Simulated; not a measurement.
This concerns the surface energy of the Bi(0001) slab, the mean of its two faces. Reaction: 6 Bi (R-3m) → cell A.

Cell A: a slab of Bi (R-3m) cut along (0001), 6 atoms, hexagonal cell of 4.58 Å (18.2 Å²), symmetry P-3m1, 9.9 Å thick under 16 Å of vacuum, in-plane vectors held at the crystal's; planes from bottom to top: Bi × 6, in three buckled bilayers, bonded more weakly to each other than within; all atoms within 0.5 Å of the crystal's sites, so no reconstruction; spin state with PBE: run without spin, k-point mesh 12×12×1.
```xyz
6
Lattice="4.5806 0.0000 0.0000 -2.2903 3.9669 0.0000 0.0000 0.0000 25.7680" Properties=species:S:1:pos:R:3 pbc="T T T"
Bi     0.0000     0.0000     7.9407
Bi     0.0000     2.6446     9.5636
Bi     2.2903     1.3223    12.0764
Bi     0.0000     0.0000    13.6916
Bi     0.0000     2.6446    16.2045
Bi     2.2903     1.3223    17.8274
```

Reference: Bi (R-3m), 2 atoms in the cell, a perfect crystal on lattice vectors that match the other cells', k-point mesh 12×12×12 on the run's own vectors.

Plane-wave PAW calculations with the program, its PAW set soft_1, cutoff 500 eV. The structures are at rest with PBE, within the held lattices; other levels are single points on them. Neutral cells; Fermi-Dirac smearing of at most 0.10 eV in the solids, energies taken to zero width. The lattices are those relaxed with PBE, so at other levels the solids can be strained. A dispersion term (D3(BJ), or D4 for r2SCAN) was computed beside these levels and is taken off wherever the name lacks it. Nuclei at rest; no vibrational terms. Cells are local rest points, mostly with their start's symmetry. The runs are scalar-relativistic, without spin-orbit coupling. Values are for these cell sizes.

Problem. Give the value at the level r2SCAN.

Solution. 0.18 J/m², for 6 Bi (R-3m) → cell A.
